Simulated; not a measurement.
Defect: interstitial H in RbAlF4 (P4/mmm), charge state +1. Computed with PBE, PAW (plane waves to 420 eV).

Cell of 108 host sites held at the relaxed PBE lattice; the Γ point alone; Fermi-Dirac width 0.01 eV, spin-restricted; finite-size errors left in. No zero-point or tunnelling terms. The charge state is imposed; whether it is stable for some Fermi level was not computed. Sites that were not tried may lie lower.

Barriers: single points on a 2×2×2 k-point mesh shifted by half a step at the bands' geometries.

The step: several atoms move together, H the farthest. Atoms about the jump, Cartesian Å from the middle of the jump, before and after:

| atom | x0 | y0 | z0 | x1 | y1 | z1 |
|---|---|---|---|---|---|---|
| H1 | 0.93 | -0.93 | 0.00 | -0.93 | 0.93 | 0.00 |
| F2 | -0.22 | -0.93 | 0.05 | -0.92 | -0.22 | 0.05 |
| F3 | -0.89 | 0.89 | -1.64 | -0.93 | 0.93 | -2.19 |
| F4 | 0.93 | -0.93 | -2.19 | 0.89 | -0.89 | -1.65 |
| Al5 | -0.93 | -0.93 | -1.75 | -0.93 | -0.93 | -1.75 |
| F6 | 2.09 | -0.93 | 0.04 | 2.62 | -0.91 | 0.28 |
| F7 | -0.90 | 2.62 | 0.28 | -0.93 | 2.09 | 0.04 |
| Rb8 | 0.93 | 1.09 | 2.15 | 1.10 | 0.93 | 2.15 |
| F9 | 2.75 | 0.89 | -1.65 | 2.81 | 0.93 | -1.51 |
| F10 | 0.93 | 2.81 | -1.51 | 0.89 | 2.75 | -1.65 |
| Al11 | 2.78 | -0.93 | -1.76 | 2.78 | -0.93 | -1.49 |
| Al12 | -0.93 | 2.78 | -1.49 | -0.93 | 2.78 | -1.76 |
| F13 | -0.89 | -2.75 | -1.64 | -0.93 | -2.68 | -1.19 |
| F14 | -2.68 | -0.93 | -1.19 | -2.75 | -0.89 | -1.63 |
| F15 | -1.08 | -0.93 | 3.00 | -0.93 | -1.08 | 3.00 |

### Question
Where do these atoms stand at the saddle point, and how high is it?

### Answer

```
atom      x      y      z
----  -----  -----  -----
H1     0.10   0.10  -0.09
F2    -0.54  -0.54   0.18
F3    -0.93   0.84  -1.92
F4     0.84  -0.94  -1.92
Al5   -0.99  -0.99  -1.90
F6     2.37  -0.79   0.17
F7    -0.79   2.38   0.17
Rb8    1.05   1.06   2.30
F9     2.76   0.92  -1.68
F10    0.92   2.77  -1.68
Al11   2.77  -0.93  -1.56
Al12  -0.93   2.77  -1.56
F13   -0.93  -2.72  -1.42
F14   -2.72  -0.92  -1.42
F15   -1.01  -1.01   2.99
```
It lies 0.70 eV above the start and 0.70 eV above the end. The check of the saddle point's order was inconclusive, and it lies on a symmetry element of the cell, where a band can be held.
